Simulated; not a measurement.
```xyz
24
Lattice="4.1247 -0.0004 5.1258 -4.9950 5.0504 0.0051 -4.9970 -5.0524 0.0075" Properties=species:S:1:pos:R:3 pbc="T T T"
Hf    -4.1855     2.3074     3.6539
Ta    -4.1616    -2.7646     3.6629
Ta    -1.6932     2.7525     1.4866
Ta    -1.7210    -2.3000     1.4606
Ta     2.8597    -0.2270     4.0388
Ta    -2.1319    -0.1823     3.9975
Ta    -3.7123     0.2200     1.1134
Ta    -8.7395     0.2640     1.1334
N      1.4128    -1.2472     5.0637
O     -3.6360    -1.2735     5.0097
N     -2.2627     1.3684     0.0986
N     -7.2341     1.2397     0.1563
N     -2.5975     1.1982     2.6344
N     -2.7068    -3.8039     2.7010
N     -3.1174     3.8524     2.4052
N     -3.2459    -1.2366     2.4942
O     -5.0013     1.6136     1.7416
O     -4.9886    -3.4119     1.8209
O     -0.8816     3.3767     3.3771
O     -0.9310    -1.6209     3.3231
O     -5.4495    -0.9154     0.7755
O     -0.4132    -0.9078     0.7980
O     -5.4544     0.8263     4.3993
O     -0.4146     0.8429     4.3143
```

Method: r2SCAN (plane waves to 500 eV, PAW). No spin–orbit coupling; the runs are not spin-polarised. Its k-point mesh 4×4×4, Fermi–Dirac width 0.01 eV.

**Question.** The cell above is the relaxed one. Work out from its lattice and coordinates the composition and order of the alloy, the volume per atom and the bond lengths.

**Answer.** A 24-atom cell of (Hf,Ta)O(O,N) started in the baddeleyite structure, site fractions Hf 0.125, Ta 0.875, O 0.125, N 0.875, short-range order -0.14 among the nearest mixed sites of the first mixed sublattice (0 is random, a negative value means more unlike neighbours; here it comes from the cell holding a single Hf, not from a preference of the material), space group P1 at the end.
The volume per atom is 10.79 Å³ and the O–Ta bonds (within 1.22 times the sum of covalent radii) is 2.084 Å on average, from 1.979 to 2.209 (25). The N–Ta bonds (within 1.22 times the sum of covalent radii) comes out as 2.097 Å on average, from 1.995 to 2.224 (24) and the Hf–N bonds (within 1.22 times the sum of covalent radii) comes out as 2.204 Å on average, from 2.145 to 2.255 (4). The Hf–O bonds (within 1.22 times the sum of covalent radii) is 2.125 Å on average, from 2.088 to 2.192 (3).
